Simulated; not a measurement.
Subject: the formation energy of SnMo2C (P6₃/mmc) from the elements. Reaction: C (graphite) + Sn (white tin) + 2 Mo (bcc) → SnMo2C (P6₃/mmc). A negative value means that the right-hand side lies lower. The value is per atom of the solid.

SnMo2C (P6₃/mmc), 8 atoms in the cell; this is a structure built by hand that this text hasn't matched to a measured one; spin state with PBE: run without spin, k-point mesh 18×18×4 on the run's own vectors.
```yaml
crystal:
  lattice:
    - [3.15755, 0.00000, 0.00000]
    - [-1.57877, 2.73452, 0.00000]
    - [0.00000, 0.00000, 13.40690]
  atoms:
    - { symbol: Sn, position: [0.33333, 0.66667, 0.75000] }
    - { symbol: Sn, position: [0.66667, 0.33333, 0.25000] }
    - { symbol: Mo, position: [0.33333, 0.66667, 0.08147] }
    - { symbol: Mo, position: [0.66667, 0.33333, 0.58147] }
    - { symbol: Mo, position: [0.66667, 0.33333, 0.91853] }
    - { symbol: Mo, position: [0.33333, 0.66667, 0.41853] }
    - { symbol: C, position: [0.00000, 0.00000, 0.00000] }
    - { symbol: C, position: [0.00000, 0.00000, 0.50000] }
```

C (graphite, P6₃/mmc), 4 atoms in the cell, k-point mesh 18×18×6 on the run's own vectors. Conventional cell: a = 2.4650 Å, b = 2.4650 Å, c = 6.7419 Å, α = 90.00°, β = 90.00°, γ = 120.00°.

Sn (white tin, I4₁/amd), 2 atoms in the cell, k-point mesh 22×22×22 on the run's own vectors. Conventional cell: a = b = 5.8626 Å, c = 3.1683 Å, α = β = γ = 90.00°.

Mo (bcc, Im-3m), 1 atom in the cell; spin state with PBE: run without spin, k-point mesh 26×26×26 on the run's own vectors. Conventional cell: a = b = c = 3.1308 Å, α = β = γ = 90.00°.

All numbers come from an electronic-structure code, plane waves with PAW, the program's default PAW set, cutoff 420 eV, 500 eV for r2SCAN. The structures are at rest with PBE+D3(BJ); other levels are single points on them. Neutral cells; Fermi-Dirac smearing of at most 0.10 eV in the solids, energies taken to zero width. The lattices are those relaxed with PBE+D3(BJ), so at other levels the solids can be strained, which adds to the spread. A dispersion term (D3(BJ), or D4 for r2SCAN) was computed beside these levels and is taken off wherever the name lacks it. Static lattices, no vibrational contributions. Cells are local rest points, mostly with their start's symmetry. Spin-orbit coupling is left out.

Problem. What is the computed value (PBE)?

Solution. 0.00 eV/atom, for C (graphite) + Sn (white tin) + 2 Mo (bcc) → SnMo2C (P6₃/mmc).

Problem. How does the value move with the functional?

Solution. 
```json
[
 {"Level": "PBE+D3(BJ)", "value (eV/atom)": "-0.02", "less PBE": "-0.02"},
 {"Level": "r2SCAN+D4", "value (eV/atom)": "-0.02", "less PBE": "-0.02"}
]
```

The levels span only 0.02 eV/atom, too little to tell them apart.
